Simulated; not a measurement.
```xyz
32
Lattice="4.3678 0.0000 0.0000 0.0000 7.1717 0.0000 0.0000 0.0000 29.0755" Properties=species:S:1:pos:R:3 pbc="T T T"
In     0.0000    -0.0239    -0.0262
As     0.0000     2.6393    -0.0268
In     2.1839     3.4574     1.2539
As     2.1839     6.1591     1.1626
In     2.1839    -0.0922     3.6868
As     2.1839     2.5907     3.7794
In     0.0000     3.4923     5.0325
As     0.0000     6.1776     4.9521
In     0.0000    -0.0935     7.4714
As     0.0000     2.5917     7.5517
In     2.1839     3.4937     8.8171
As     2.1839     6.1766     8.7245
In     2.1839    -0.1284    11.2499
As     2.1839     2.5732    11.3412
In     0.0000     3.5620    12.5300
As     0.0000     6.2251    12.5306
Cd     0.0000     0.0679    14.9747
S      0.0000     2.7501    14.9967
Cd     2.1839     3.7374    16.1087
S      2.1839     6.3507    16.1155
Cd     2.1839     0.1246    18.5070
S      2.1839     2.7675    18.5027
Cd     0.0000     3.7111    19.5960
S      0.0000     6.3499    19.5829
Cd     0.0000     0.1253    21.9833
S      0.0000     2.7640    21.9964
Cd     2.1839     3.7104    23.0722
S      2.1839     6.3534    23.0766
Cd     2.1839     0.1516    25.4706
S      2.1839     2.7648    25.4638
Cd     0.0000     3.6537    26.6046
S      0.0000     6.3359    26.5826
```

Values marked by level come from PBE (plane waves to 420 eV, PAW); r2SCAN (plane waves to 500 eV, PAW); HSE06 (plane waves to 420 eV, PAW); HSE06 with spin-orbit coupling (plane waves to 420 eV, PAW). Geometries and values that name no level are of the first. Values not marked SOC have no spin–orbit coupling; PBE gaps are too small against experiment. Its k-point mesh 7×5×1, Fermi–Dirac width 0.01 eV. HSE06 ran on meshes of its own (4×3×1, 5×3×3, 4×3×2, 4×3×3); its edges and gaps are taken over the mesh and over extra points off it, mostly where PBE has its edges.

Problem. This cell holds two materials in layers. Name them, and give its gap and band alignment.

Solution. A (10-10) superlattice of 4 layers of InAs and 4 of CdS (both in the wurtzite type), in-plane lattice that of InAs; the cell holds In8As8Cd8S8 (InAs held in this type, which need not be the stable form). Offsets are the edge of CdS less that of InAs.
| Property | Value |
|---|---|
| strain of bulk CdS held on this lattice, in plane and along the normal | +4.08 and +5.02 %, then -4.38 % |
| PBE gap of the superlattice over the mesh and listed points off it | under 0.05 eV, a closing that PBE's small gaps can cause |
| HSE06 gap of the superlattice over the mesh and listed points off it | 0.39 eV |
| r2SCAN gap of the superlattice over the mesh and listed points off it | 0.11 eV |
| HSE06+SOC gap of the superlattice over the mesh and listed points off it | 0.32 eV |
| valence offset with the HSE06 line-up | -1.26 eV |
| conduction offset with the HSE06 line-up | +0.31 eV |
| valence offset (HSE06+SOC) | -1.37 eV |
| conduction offset (HSE06+SOC) | +0.28 eV |
| alignment (HSE06+SOC) | type I (straddling) |
